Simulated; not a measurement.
For TaSe₂ (P6₃/mmc, No. 194), PBEsol (plane waves, PAW) gives:

```
Item                              Result
------------------------------  --------
equilibrium lattice constant a   3.417 Å
lattice parameter c             12.649 Å
```

Question: What does rVV10 (plane waves, PAW) give for the same quantities?

Answer: 
- lattice constant a: 3.499 Å (rises by 2.4 %)
- lattice parameter c: 12.847 Å (increases by 1.6 %)

Changes are worked out from the printed values.

Unless a cell is named, each level is at its own relaxed cell (PBEsol 21.31, rVV10 22.70 Å³/atom).

Levels without +SOC leave out spin–orbit coupling, which shifts energies and cells of such heavy elements.

The program's density-functional and Hartree–Fock values are scalar-relativistic unless marked +SOC, with PAW data made under PBE.
